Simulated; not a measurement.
```
CELL_PARAMETERS angstrom
      3.21845     0.00011    -0.01555
      1.60929     2.78706     0.04810
      0.24900     1.33060    28.99877
ATOMIC_POSITIONS crystal
  Ga 0.59881 0.86895 0.01443
  Ga 0.29285 0.47433 0.10453
  N  0.61953 0.82246 0.08290
  N  0.31360 0.42740 0.17333
  Ga 0.65362 0.74592 0.19501
  Ga 0.34802 0.35074 0.28544
  N  0.67465 0.69897 0.26376
  N  0.36947 0.30350 0.35419
  Ga 0.70954 0.62193 0.37588
  Ga 0.40520 0.22659 0.46604
  N  0.73156 0.57461 0.44467
  N  0.42375 0.17344 0.53586
  B  0.14225 0.80486 0.61957
  B  0.83874 0.41078 0.71021
  B  0.53318 0.01495 0.80083
  B  0.22778 0.61951 0.89152
  B  0.92173 0.22547 0.98059
  P  0.13163 0.86095 0.55252
  P  0.81613 0.45615 0.64208
  P  0.51243 0.06181 0.73284
  P  0.20688 0.66602 0.82356
  P  0.90168 0.27014 0.91494
```

The first 12 atoms are the substrate (GaN-wz), the rest the film (BP-zb).

Levels used, each named beside its values: PBE (plane waves to 420 eV, PAW); HSE06 (plane waves to 420 eV, PAW). Geometries and values that name no level are of the first. No spin–orbit coupling; PBE gaps are too small against experiment. Its k-point mesh 8×8×1, Fermi–Dirac width 0.05 eV. HSE06 ran on meshes of its own (7×7×4, 4×4×6); its edges and gaps are taken over the mesh and over extra points off it, mostly where PBE has its edges.

Task: Describe the bonding at the interfaces and give the band alignment.

Result: A periodic stack without vacuum, zinc-blende BP (1 1 1) on wurtzite GaN (0 0 1) (film strained to the substrate, faces as cut): substrate slab Ga6N6, film B5P5, surface cells [[0, -1], [1, 0]] and [[1, -1], [1, 0]], film strained by +0.1 and +0.1 %, faces Ga/N and P/B as cut (like faces can put a slab off its formula).
| Item | Value |
|---|---|
| interface area | 9.0 Å² |
| period | 28.97 Å |
| gaps between the outermost planes at the two interfaces | 0.48 and 0.98 Å |
| B–Ga contacts across the interfaces within 1.22 times the sum of covalent radii | 3, mean 2.10 Å |
| N–P contacts across the interfaces within 1.22 times the sum of covalent radii | 3, mean 1.92 Å |
| two interfaces | unlike (one joins anions, N to P, the other cations, B to Ga, in place of the usual B–N or Ga–P bonds: a hypothetical stacking), so that offsets are their mean |
| Fermi level over the substrate's valence edge (PBE) | +2.04 eV (above the substrate's bulk PBE gap of 1.71 eV; the stack as a whole is metallic in PBE, its bands overlapping) |
| valence offset, film less substrate (PBE, at the middle of a substrate layer that carries a field) | +1.32 eV |
| conduction offset (PBE, at the middle of a substrate layer that carries a field) | +0.86 eV |
| valence offset, film less substrate (HSE06 edges on the PBE line-up, at the middle of a substrate layer that carries a field) | +1.71 eV |
| conduction offset (HSE06 edges on the PBE line-up, at the middle of a substrate layer that carries a field) | +0.75 eV |
| spin-polarised check at this geometry | falls back to no moment |
| slope of the mean potential energy in the substrate | -6.4 MV/cm × e |
| levels of the stack inside the substrate's PBE gap at Γ and the three M points, taken together (of the film's bands or of the interfaces) | 8 |
